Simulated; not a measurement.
**A computed series for ZnSnN2: pressure series**

The parent structure is ZnSnN2 (space group Pna2_1, No. 33; a = 5.906 Å, b = 6.805 Å, c = 5.537 Å).

Cell and atoms are relaxed at each pressure.

The values are results of DFT with PBE, PAW potentials and a 420 eV plane-wave cutoff, scalar-relativistic without spin-orbit coupling, not measurements.

Notes on the quantities. band gap: small and direct at Γ in the base; enthalpy: H = E + PV relative to the base's energy.

```csv
case,volume per atom,band gap,enthalpy
base,13.91 Å³,0.11 eV,–
pressure 0.3 GPa,?,0.12 eV,+0.03 eV/atom
pressure 0.7 GPa,13.84 Å³,0.13 eV,+0.06 eV/atom
pressure 1.5 GPa,13.75 Å³,0.14 eV,+0.13 eV/atom
pressure 3 GPa,13.61 Å³,0.17 eV,+0.26 eV/atom
pressure 5 GPa,13.43 Å³,0.20 eV,+0.43 eV/atom
pressure 7.5 GPa,13.22 Å³,0.24 eV,+0.63 eV/atom
pressure 10 GPa,13.03 Å³,0.27 eV,+0.84 eV/atom
```

### Question
Some entries are withheld; estimate them.

### Answer

- pressure 0.3 GPa, volume per atom: 13.88 Å³

Load acts through the strain it causes; cell and atoms are relaxed under it. No phonon test of stability was made. Competing high-pressure phases were not computed. A zero or small gap of ZnSnN2 can be the functional's error rather than a property of the material.
